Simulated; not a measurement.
BeSe under load (space group Imm2), r2SCAN with spin-orbit coupling, rigid bands. Condition of this run: uniaxial stress along [110] of -2 GPa (compression positive) (the target of the relaxation). Band gap 2.90 eV, N_c = 6.67e18 cm⁻³ and N_v = 1.12e19 cm⁻³ at 300 K, conductivity masses along y (a = (0.02, 2.60, 2.57) Å; b = (2.60, 0.02, 2.57) Å; c = (2.62, 2.62, 0.00) Å) of 0.285 mₑ (electrons) and 0.583 mₑ (holes). Take k_BT = 0.02585 eV.

Problem. What thermal injection velocity √(2k_BT/πm) limits a ballistic channel along the direction named?

Solution. 1.01e7 cm/s for electrons and 7.05e6 cm/s for holes, a ratio of √(m_h/m_e) = 1.43, for dilute carriers.

Problem. Find the intrinsic carrier density and the intrinsic Fermi level.

Solution. n_i = √(N_c N_v) exp(−E_g/2k_BT) = 8.64e18 × exp(−56.09) = 3.8e-6 cm⁻³. The level lies (k_BT/2) ln(N_v/N_c) = 7 meV from mid-gap (positive towards the conduction band). Each 0.1 eV added to the gap lowers n_i by a factor of 6.9.

Problem. A film of it is 8 nm thick, with its normal along the direction named. Estimate the confinement energies in an infinite well.

Solution. ħ²π²/(2m t²) = 0.376 eV·nm²/(m/mₑ × t²) gives 20.6 meV for electrons and 10.1 meV for holes, so the gap would widen to about 2.93 eV. Finite barriers and nonparabolic bands lower this, and with several valleys or bands the heaviest mass along the normal sets the lowest level, not this average.

Rigid bands with the computed gap; masses take one relaxation time for all states.
